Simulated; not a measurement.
Consider a (10-10) superlattice of 7 layers of AlN and 1 of GaN (both in the wurtzite type), in-plane lattice that of GaN; the cell holds Al14N16Ga2.

The numbers are results of PBE (plane waves to 420 eV, PAW), not measurements. Scalar-relativistic, without spin–orbit coupling; PBE gaps are too small against experiment. Its k-point mesh 7×5×1, Fermi–Dirac width 0.01 eV.

### Question
Predict its period and gap.

### Answer
The period comes out as 21.40 Å, the in-plane lattice vector comes out as 3.218 Å and the strain of bulk AlN held on this lattice, in plane and along the normal comes out as +2.81 and +4.50 %, then -1.88 %. The PBE gap of the superlattice over the mesh and listed points off it is 3.10 eV.
